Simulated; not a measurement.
**ZnSe with two functionals, strain tensor (xx, yy, zz, yz, xz, xy) = (−0.91, −1.17, +0.80, +2.12, −0.41, +0.30) %**

Consider ZnSe in the zinc blende structure (space group F-43m, No. 216; a = 5.733 Å). Axes: x, y, z lie along the cube axes.

(Cell as relaxed with PBE.)

Levels (PAW): PBE (420 eV, no spin-orbit coupling); r2SCAN (500 eV, no spin-orbit coupling).

Each level relaxes its own structure.

```tsv
base	PBE	r2SCAN
volume per atom	23.55 Å³	22.73 Å³
lattice parameter a	5.733 Å	5.665 Å
band gap	1.15 eV	1.87 eV
```

Perturbation: strain tensor (xx, yy, zz, yz, xz, xy) = (−0.91, −1.17, +0.80, +2.12, −0.41, +0.30) %, atoms relaxed at fixed cell.

```csv
quantity,PBE,r2SCAN
"stress (xx, yy, zz, yz, xz, xy; compression positive)","(0.91, 1.04, 0.35, -1.58, 0.30, -0.21) GPa",[?]
shortest interatomic distance,2.457 Å,[?]
largest internal atomic displacement,0.021 Å,[?]
"valley order (the lowest conduction-band minima on the path, energy above the VBM, named in the base's zone)",Γ 1.07 eV; L along [1-11] 2.17 eV; L along [11-1] 2.28 eV; L along [111] 2.53 eV,[?]
shift of the gap caused by the change,-0.09 eV,[?]
```

Given the PBE results, estimate those of r2SCAN.


- stress (xx, yy, zz, yz, xz, xy; compression positive), r2SCAN: (1.03, 1.18, 0.43, -1.76, 0.33, -0.24) GPa
- shortest interatomic distance, r2SCAN: 2.430 Å
- largest internal atomic displacement, r2SCAN: 0.022 Å
- valley order (the lowest conduction-band minima on the path, energy above the VBM, named in the base's zone), r2SCAN: Γ 1.77 eV; L along [1-11] 2.71 eV; L along [11-1] 2.82 eV; X along [100] 2.98 eV
- shift of the gap caused by the change, r2SCAN: -0.10 eV

PBE's shortest interatomic distance lies 0.027 Å above r2SCAN's (1.1 %); they order the valleys differently. Neither level is exact; r2SCAN is the comparison here, not a measurement.

Stability against distortions was not tested.
